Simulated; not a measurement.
Take InSb in the zinc blende structure (space group F-43m, No. 216) as the base.

```
InSb
1.0
    0.00000     3.22485     3.22485
    3.22485     0.00000     3.22485
    3.22485     3.22485     0.00000
In Sb
1 1
Cartesian
  0.00000   0.00000   0.00000
  1.61242   1.61242   1.61242
```

Cartesian axes are those of the cell as printed.

Method: LDA (plane waves to 420 eV, PAW, no SOC).

Strains are applied to the cell and any free atomic positions relax.

At this level the unstrained base has no gap, unlike real InSb: LDA puts the s-like level at Γ below the p-like valence top. The Γ entry under strain is thus a level of the split p-like valence top, not the s-like conduction valley of the real material. Its 0.01 eV comes from the spacing of the k-points on the path, which steps over a crossing of p-like bands close to Γ, and is not a gap opened by the strain.

One change was made to it. Results:

| quantity | base | after |
|---|---|---|
| valley order (the lowest conduction-band minima on the path, energy above the VBM, named in the base's zone) | – | Γ 0.01 eV; L along [1-1-1] 0.17 eV; L along [111] 0.45 eV; X along [001] 0.89 eV |
| energy relative to the base (free energy F) | 0 meV/atom | +3.6 meV/atom |

### Question
Which of these changes matches the shifts?
A) tensor shear ε_xy = +0.29 %
B) tensor shear ε_xy = +0.86 %
C) tensor shear ε_xy = +1.71 %
D) tensor shear ε_xy = +2.00 %
E) tensor shear ε_xy = +1.14 %

### Answer
C, tensor shear ε_xy = +1.71 %. For comparison, the valley order in the other runs: tensor shear ε_xy = +0.29 % gives Γ 0.01 eV; L along [1-11] 0.39 eV; L along [11-1] 0.44 eV; a point along [001], about 0.8 Å⁻¹ from Γ 1.11 eV; tensor shear ε_xy = +0.86 % gives Γ 0.01 eV; L along [1-11] 0.30 eV; L along [11-1] 0.45 eV; a point along [001], about 0.8 Å⁻¹ from Γ 1.04 eV; tensor shear ε_xy = +1.14 % gives Γ 0.01 eV; L along [1-1-1] 0.26 eV; L along [111] 0.45 eV; a point along [001], about 0.8 Å⁻¹ from Γ 1.00 eV; tensor shear ε_xy = +2.00 % gives Γ 0.01 eV; L along [1-1-1] 0.12 eV; L along [111] 0.45 eV; X along [001] 0.83 eV.

Spin-orbit coupling, missing from the scalar runs, can matter with Sb. No phonon test of stability was made. All final runs are without spin polarisation.

The program is a first-principles code.
